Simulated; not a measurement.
Input:

```
CELL_PARAMETERS angstrom
      3.85575     0.00000     0.00000
      0.00000     3.85575     0.00000
      0.00000     0.00000     4.43969
ATOMIC_POSITIONS crystal
  Ti 0.50000 0.50000 0.47319
  Pb 0.00000 0.00000 0.02145
  O  0.50000 0.50000 0.86562
  O  0.50000 0.00000 0.37287
  O  0.00000 0.50000 0.37287
```

No spin polarisation.

Level of theory: r2SCAN, PAW, cutoff 500 eV, no spin-orbit coupling. Γ-centred 9×9×8 mesh, Fermi–Dirac width 0.05 eV.

Q: Predict the gap character and in-plane stress.

A: Gap character: indirect, X → Z
Mean in-plane stress (compression positive): -0.5 GPa

With Pb present, leaving out spin-orbit coupling can change the band edges. The cells carry an imposed strain or load. No phonon test of stability was made. The final runs are not spin-polarised. The cell was made from PbTiO₃ (space group P4mm, No. 99) by this change: biaxial strain +0.36 %, plane normal [001], relaxed out of plane.
